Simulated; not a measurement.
A calculation on cubic perovskite TlCdF3 returned lattice constant a 4.409 Å, bulk modulus 69.7 GPa, cohesive energy 3.41 eV/atom.

**Question.** Which level of theory produced these numbers?
A. LDA
B. PBE
C. r²SCAN
D. HSE06

**Answer.** C, r²SCAN

The others give: HSE06 4.448 Å, 61.7 GPa, 3.14 eV/atom; PBE 4.489 Å, 56.7 GPa, 3.26 eV/atom; LDA 4.321 Å, 80.3 GPa, 3.99 eV/atom.

Unless a cell is named, each level is at its own relaxed cell (HSE06 17.61, LDA 16.13, PBE 18.09, r²SCAN 17.14 Å³/atom).

The program's density-functional and Hartree–Fock values are scalar-relativistic unless marked +SOC, with PAW data made under PBE.
